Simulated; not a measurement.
The starting structures come from a database of crystals and need not be the phases stable at ambient conditions.

## Evanescent states of InSe (R3m, not sure to be the ambient phase, 4 atoms a cell, 29.3 Å³ an atom) along the normal of (110)

All values below come from r2SCAN (plane waves, PAW).

The gap is the functional's own. No spin-orbit coupling. Mid-gap values are interpolated on the energy grid.

Energies count from the valence-band top; κ is the least over a 6×4 mesh across the current.

```
E (eV)  κ (1/Å)  where
------  -------  -----
0.03      0.122  off Γ
0.07      0.121  off Γ
0.12      0.117  off Γ
0.17      0.114  off Γ
0.23      0.110  off Γ
0.28      0.106  off Γ
0.33      0.102  off Γ
0.38      0.097  off Γ
0.42      0.091  off Γ
0.47      0.084  off Γ
0.53      0.075  off Γ
0.57      0.065  off Γ
0.62      0.053  off Γ
0.68      0.034  off Γ
```

How thick must the barrier be to attenuate the transmission by 10^4 when the electrodes' Fermi level lies at 0.03 eV, and what attenuation does that film give at 0.28 eV?

d = 4 ln 10 / (2 × 0.122) = 37.7 Å. At 0.28 eV it gives 4 × 0.106/0.122 = 3.5 decades.
